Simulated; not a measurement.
Data:

```yaml
crystal:
  lattice:
    - [3.85895, 0.00000, 0.00000]
    - [0.00000, 3.85895, 0.00000]
    - [0.00000, 0.00000, 4.66645]
  atoms:
    - { symbol: Sn, position: [0.50000, 0.00000, 0.75734] }
    - { symbol: Sn, position: [0.00000, 0.50000, 0.24266] }
    - { symbol: O, position: [0.50000, 0.50000, 0.00000] }
    - { symbol: O, position: [0.00000, 0.00000, 0.00000] }
```

No spin polarisation.

Computed with PBEsol-D3(BJ), PAW, 420 eV (no spin-orbit coupling). Settings: 15×15×13 k-points, 0.1 eV Fermi–Dirac smearing.

### Question
Estimate the pressure (mean of the normal stresses, compression positive).

### Answer
-3.6 GPa.

### Question
What space group does the calculation give?

### Answer
P4/nmm (No. 129).

The cells carry an imposed strain or load. Whether these cells are dynamically stable was not tested. The cell was made from SnO (space group P4/nmm, No. 129; layered, stacked along the Cartesian z axis) by this change: isotropic strain +2.40 %.
